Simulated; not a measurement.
Starting geometry of a relaxation of a model of amorphous In9Ga9Zn9O39Lu2, as a machine-learned potential (CHGNet) left it. It is a model cell: composition and starting density were chosen by hand, and all elements were melted together.

```yaml
crystal:
  lattice:
    - [9.52733, 0.00000, 0.00000]
    - [0.00000, 9.52733, 0.00000]
    - [0.00000, 0.00000, 9.52733]
  atoms:
    - { symbol: In, position: [0.32005, 0.51645, 0.80142] }
    - { symbol: In, position: [0.71349, 0.85710, 0.46892] }
    - { symbol: In, position: [0.83036, 0.18524, 0.43815] }
    - { symbol: In, position: [0.61946, 0.65571, 0.71942] }
    - { symbol: In, position: [0.38374, 0.38596, 0.21963] }
    - { symbol: In, position: [0.75121, 0.77424, 0.05913] }
    - { symbol: In, position: [0.05332, 0.69090, 0.56275] }
    - { symbol: In, position: [0.35704, 0.71187, 0.43091] }
    - { symbol: In, position: [0.93269, 0.94352, 0.75397] }
    - { symbol: Ga, position: [0.82067, 0.57513, 0.29387] }
    - { symbol: Ga, position: [0.98018, 0.92889, 0.18908] }
    - { symbol: Ga, position: [0.64195, 0.43293, 0.48678] }
    - { symbol: Ga, position: [0.96985, 0.55951, 0.89440] }
    - { symbol: Ga, position: [0.79254, 0.32538, 0.78901] }
    - { symbol: Ga, position: [0.78996, 0.11294, 0.01207] }
    - { symbol: Ga, position: [0.10282, 0.24280, 0.72512] }
    - { symbol: Ga, position: [0.28537, 0.97708, 0.15440] }
    - { symbol: Ga, position: [0.12879, 0.04565, 0.47991] }
    - { symbol: Zn, position: [0.60393, 0.94101, 0.83410] }
    - { symbol: Zn, position: [0.46532, 0.72138, 0.12462] }
    - { symbol: Zn, position: [0.19838, 0.78759, 0.93580] }
    - { symbol: Zn, position: [0.05175, 0.23274, 0.18948] }
    - { symbol: Zn, position: [0.46665, 0.08459, 0.35400] }
    - { symbol: Zn, position: [0.12416, 0.41959, 0.43712] }
    - { symbol: Zn, position: [0.64048, 0.47098, 0.01840] }
    - { symbol: Zn, position: [0.12034, 0.60046, 0.16904] }
    - { symbol: Zn, position: [0.42437, 0.25981, 0.61013] }
    - { symbol: O, position: [0.30921, 0.98780, 0.95933] }
    - { symbol: O, position: [0.47564, 0.35176, 0.41959] }
    - { symbol: O, position: [0.77831, 0.38419, 0.33734] }
    - { symbol: O, position: [0.73563, 0.84985, 0.70341] }
    - { symbol: O, position: [0.86866, 0.13997, 0.82891] }
    - { symbol: O, position: [0.19471, 0.85138, 0.50841] }
    - { symbol: O, position: [0.91367, 0.59797, 0.08815] }
    - { symbol: O, position: [0.15870, 0.38386, 0.23496] }
    - { symbol: O, position: [0.50965, 0.47349, 0.67518] }
    - { symbol: O, position: [0.92802, 0.98383, 0.51366] }
    - { symbol: O, position: [0.05358, 0.24371, 0.51908] }
    - { symbol: O, position: [0.64769, 0.60541, 0.17842] }
    - { symbol: O, position: [0.73397, 0.30287, 0.60594] }
    - { symbol: O, position: [0.33353, 0.60434, 0.23972] }
    - { symbol: O, position: [0.98870, 0.38702, 0.78865] }
    - { symbol: O, position: [0.49626, 0.09159, 0.74795] }
    - { symbol: O, position: [0.16044, 0.56760, 0.95623] }
    - { symbol: O, position: [0.31642, 0.73907, 0.78037] }
    - { symbol: O, position: [0.71922, 0.62126, 0.48299] }
    - { symbol: O, position: [0.62645, 0.00703, 0.02524] }
    - { symbol: O, position: [0.00086, 0.72502, 0.77176] }
    - { symbol: O, position: [0.00637, 0.59252, 0.37007] }
    - { symbol: O, position: [0.22889, 0.54984, 0.55862] }
    - { symbol: O, position: [0.41799, 0.87697, 0.26246] }
    - { symbol: O, position: [0.43570, 0.41297, 0.00311] }
    - { symbol: O, position: [0.12728, 0.04788, 0.27324] }
    - { symbol: O, position: [0.14188, 0.82072, 0.13278] }
    - { symbol: O, position: [0.90523, 0.92372, 0.99638] }
    - { symbol: O, position: [0.88259, 0.13025, 0.18855] }
    - { symbol: O, position: [0.56777, 0.73774, 0.93640] }
    - { symbol: O, position: [0.83461, 0.81902, 0.27037] }
    - { symbol: O, position: [0.76679, 0.52653, 0.84415] }
    - { symbol: O, position: [0.38887, 0.16136, 0.17502] }
    - { symbol: O, position: [0.12889, 0.04656, 0.71723] }
    - { symbol: O, position: [0.32359, 0.09760, 0.50884] }
    - { symbol: O, position: [0.28732, 0.29322, 0.77474] }
    - { symbol: O, position: [0.65439, 0.05694, 0.41210] }
    - { symbol: O, position: [0.50034, 0.80418, 0.56810] }
    - { symbol: O, position: [0.68084, 0.27813, 0.95749] }
    - { symbol: Lu, position: [0.45159, 0.18285, 0.95042] }
    - { symbol: Lu, position: [0.33630, 0.94321, 0.68852] }
```

Level of theory: PBE, scalar-relativistic without spin-orbit coupling (plane waves to 420 eV, PAW). Sampling: the zone centre alone; Fermi-Dirac width 0.02 eV; no spin polarisation. The cell may change its volume and shape.

Bonds are counted up to In-In 3.12 Å, In-Ga 2.90 Å, In-Zn 2.90 Å, In-O 2.66 Å, In-Lu 3.62 Å, Ga-Ga 2.68 Å, Ga-Zn 2.68 Å, Ga-O 2.54 Å, Ga-Lu 3.40 Å, Zn-Zn 2.68 Å, Zn-O 2.40 Å, Zn-Lu 3.40 Å, O-O 1.58 Å, O-Lu 2.78 Å, Lu-Lu 4.11 Å. Two cations that share two anions don't count as bonded, nor two that share one unless they lie closer than In-In 3.04 Å, In-Ga 2.82 Å, In-Zn 2.82 Å, In-Lu 3.52 Å, Ga-Ga 2.61 Å, Ga-Zn 2.61 Å, Ga-Lu 3.31 Å, Zn-Zn 2.61 Å, Zn-Lu 3.31 Å, Lu-Lu 4.00 Å.

### Question
What does the relaxation do?

### Answer
The energy falls by 22 meV/atom in 12 steps, and the largest force component goes from 0.40 to 0.027 eV/Å. The run converged. The volume changes by +0.5 %, to 869.3 Å³ (the energy change holds a step of up to some meV/atom where a fresh plane-wave basis is taken at the new cell). Stress components of up to 0.1 GPa stay. Mean coordination at one set of cut-offs (metal atoms count anions alone where O, N, F or Cl are present): In 5.56 to 5.44, Ga 5.11 to 5.22, Zn 4.22 to 4.11, O 3.79 to 3.74, Lu 7.00 to 6.50.

### Question
Which 12 atoms move most, and how (Å, apart from the cell's own change and a common shift)?

### Answer

```csv
atom,dx,dy,dz
O32,0.36,0.23,0.01
Zn21,-0.22,-0.31,-0.07
Zn27,-0.26,-0.21,-0.12
O42,-0.03,0.22,-0.26
O47,0.07,0.24,-0.07
O57,0.09,0.24,-0.03
O66,0.21,0.11,0.04
O44,-0.09,-0.20,0.01
O63,-0.18,-0.01,-0.10
Zn22,0.13,-0.04,0.16
Ga14,0.08,0.18,-0.04
O62,-0.06,-0.16,-0.10
```
